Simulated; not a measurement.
Si under load (space group R-3m), r2SCAN with spin-orbit coupling, rigid bands. Condition of this run: biaxial stress in (111) of 5.4 GPa (compression positive) (the target of the relaxation). Band gap 0.48 eV, N_c = 5.25e19 cm⁻³ and N_v = 1.06e19 cm⁻³ at 300 K, direction-averaged conductivity masses of 0.301 mₑ (electrons) and 0.313 mₑ (holes). Take k_BT = 0.02585 eV.

What built-in voltage has an abrupt junction with N_A = 1e17 and N_D = 1e17 cm⁻³, all dopants ionised?

V_bi = E_g/e − (k_BT/e) ln(N_c N_v/(N_A N_D)) = 0.48 − 0.02585 × 10.93 = 0.20 V, for the computed gap.

What thermal injection velocity √(2k_BT/πm) limits a ballistic channel?

9.81e6 cm/s for electrons and 9.62e6 cm/s for holes, a ratio of √(m_h/m_e) = 1.02, for dilute carriers and the direction-averaged masses. Under this load the masses along [111] and across it differ strongly, so the velocities in a real channel depend on its direction.

Find the intrinsic carrier density and the intrinsic Fermi level.

n_i = √(N_c N_v) exp(−E_g/2k_BT) = 2.36e19 × exp(−9.28) = 2.2e15 cm⁻³. The level lies (k_BT/2) ln(N_v/N_c) = -21 meV from mid-gap (positive towards the conduction band). Each 0.1 eV added to the gap lowers n_i by a factor of 6.9.

Rigid bands with the computed gap, which r2SCAN makes too small in silicon, so that V_bi comes out too low and n_i far too high; masses take one relaxation time for all states. Geometry: cell and atoms relaxed with PBEsol.
